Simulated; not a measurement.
## BeS: response to strain

The reference is BeS in the zinc blende structure (space group F-43m, No. 216; a = 4.876 Å). Axes: x, y, z lie along the cube axes.

Strains are applied to the cell and any free atomic positions relax.

Computed with an electronic-structure code, PBE, PAW, cutoff 420 eV, without spin-orbit coupling.

Candidates:
(a) uniaxial strain ε_yy = +3.66 %
(b) tensor shear ε_xy = −0.57 %
(c) tensor shear ε_yz = +2.17 %
(d) isotropic strain −0.66 %

Notes on the quantities. energy relative to the base: free energy F.

Task: Order them by energy relative to the base, highest first.

Result: (a) uniaxial strain ε_yy = +3.66 % (+9.3 meV/atom), (c) tensor shear ε_yz = +2.17 % (+7.0 meV/atom), (d) isotropic strain −0.66 % (+1.7 meV/atom), (b) tensor shear ε_xy = −0.57 % (+0.5 meV/atom)

Stability against distortions was not tested.
